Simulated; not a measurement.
Al (fcc), Σ3 (112) [1-10] symmetric tilt. One Fe atom replaces one Al atom in a bicrystal of 24 atoms (one solute to 20 Å² of one boundary, a high coverage); atoms relaxed, cell held. Energies count from the site farthest from both boundaries, which lies only 5.0 Å away; negative means that the solute is drawn to the site. The cell is neutral. k-points: Γ-centred 5×11×2 mesh; occupations: Fermi-Dirac, 0.10 eV; spin-polarised, moments started parallel. Scalar-relativistic, no spin-orbit coupling.

Sites tried, by distance from the nearest boundary plane (Å): 0.11, 0.98, 1.08, 1.52.

**Question.** Does Fe segregate by PBE run with an electronic-structure code, and with what energy at each site?

**Answer.** 0.11 Å: -0.08 eV; 0.98 Å: -0.39 eV; 1.08 Å: 0.06 eV; 1.52 Å: -0.05 eV. The most favoured site tried binds it by 0.39 eV.
